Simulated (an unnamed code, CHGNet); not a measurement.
For LiNbO₃ (R-3c, No. 167; start COD 2101178; high-temperature phase), the machine-learned potential CHGNet 0.3.0 (trained on PBE and PBE+U data) gives:

```
Quantity                           Value
------------------------------  --------
equilibrium lattice constant a   5.260 Å
c axis length                   13.981 Å
```

Task: What does r²SCAN in the unnamed code (plane waves, PAW) give for the same quantities?

Result: 
- lattice constant a: 5.184 Å (decreases by 1.4 %)
- lattice parameter c: 13.689 Å (falls by 2.1 %)

Changes are worked out from the printed values.

Unless a cell is named, each level is at its own relaxed cell (CHGNet 0.3.0 11.16, r²SCAN 10.62 Å³/atom).

Caveats: the relaxation could not lower the start's symmetry, so the cell can be a saddle point above a distorted one (CHGNet 0.3.0, r²SCAN). The unnamed code's density-functional and Hartree–Fock values are scalar-relativistic unless marked +SOC, with PAW data made under PBE.

The unnamed code is an electronic-structure program.
